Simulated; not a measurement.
# What 6 layers does to PbTe

Consider PbTe in the rock salt structure (space group Fm-3m, No. 225; a = 6.569 Å). Axes: x, y, z lie along the cube axes.

Now apply this change: a free-standing slab of 6 layers (12 atoms, 2 a layer) is cut normal to the z axis, with 15 Å of vacuum and the in-plane cell held at bulk.

All numbers come from PBE, PAW, 420 eV (no SOC), earlier PAW set. Γ-centred 7×7×1 mesh, Fermi–Dirac width 0.05 eV, for the changed cell.

- Layer's space group (with vacuum): P4/nmm (No. 129)
- Shortest interatomic distance: 3.077 Å (base 3.285 Å)
- Band gap: 1.09 eV (base 0.83 eV)
- Gap character: indirect, k = (0, 0.429, 0) in the run's primitive reciprocal basis → X
- Excess energy per area of both faces (slab less bulk energy over the cell's area: twice a surface energy): 0.30 J/m²
- Change of the spacing d12 from its bulk value of 3.285 Å: -5.6 %
- Change of the spacing d23 from its bulk value of 3.285 Å: +5.1 %

Slab and bulk use different k-meshes, which limits the precision of the excess energy. With Pb and Te present, leaving out spin-orbit coupling can change the band edges. Whether these cells are dynamically stable was not tested. Labels are those of the standard path for the cell's own space group.
